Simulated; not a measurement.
Where the default PAW files enter, the runs use the earlier of the program's two default sets.

```
O2Si
1.0
    4.91497     0.00000     0.00000
   -2.45748     4.25649     0.00000
    0.00000     0.00000     5.43130
Si O
3 6
Direct
  0.46891   0.00000   0.00000
  0.00000   0.46891   0.33333
  0.53109   0.53109   0.66667
  0.58661   0.85583   0.78489
  0.14417   0.73078   0.11822
  0.26922   0.41339   0.45156
  0.73078   0.14417   0.21511
  0.41339   0.26922   0.88178
  0.85583   0.58661   0.54844
```

Space group of this cell: P3_121. The cell is taken as given.

These are r2SCAN (plane waves, PAW) values and carry that method's errors.

The current runs along the normal of the first two printed vectors; no spin-orbit coupling. Scaled by the factor s: all lengths (ions clamped). Meshes 12×12×6 and 12×12 across the current in all rows.

```
s     mean pressure (GPa)  slowest mid-gap decay constant κ (1/Å)
----  -------------------  --------------------------------------
0.98                 13.8                                   0.536
1.00                  0.1                                   0.515
1.02                -10.6                                       ?
```

**Question.** Take the slope of the slowest mid-gap decay constant κ against ln s from the two given rows, extrapolate to s = 1.02, and say what the run there gives.

**Answer.** Slope = (0.536 − 0.515) / ln 0.98 = -1.04 1/Å. The line gives 0.515 + (-1.04) × ln 1.02 = 0.494 1/Å. The run gives 0.494 1/Å, as the line does.
